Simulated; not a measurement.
Consider MoS$_{2}$ in the 2H-MoS2 type structure (space group P6_3/mmc, No. 194; a = 3.149 Å, c = 12.092 Å; layered, stacked along the Cartesian z axis).

Method: PBE-D3(BJ) (plane waves to 420 eV, PAW, spin-orbit coupling left out), earlier PAW set.

Base values:

- Lattice parameter a: 3.149 Å
- Valence-band top at Γ: 0.00, -1.11, -1.28 eV
- Hole mass: 1.0 mₑ along c, 0.61 mₑ across (at Γ)

Now apply this change: cell and atoms relaxed at a pressure of 9 GPa.

Q: What happens to the lattice parameter a, valence-band top at Γ and hole mass?

A: The lattice parameter a shrinks by 0.070 Å, from 3.149 Å to 3.079 Å; the valence-band top at Γ (three highest levels, from the VBM) becomes 0.00, -0.74, -1.85 eV (base: 0.00, -1.11, -1.28 eV); the hole mass becomes 1.5 mₑ along c, 0.37 mₑ across (at Γ) (base: 1.0 mₑ along c, 0.61 mₑ across (at Γ)).

The levels and masses belong to the bands next to the band gap. Load acts through the strain it causes; cell and atoms are relaxed under it. Masses are band curvatures over ±0.01 Å⁻¹ around the edge. Stability against distortions was not tested. Competing high-pressure phases were not computed.

The program is an electronic-structure code.
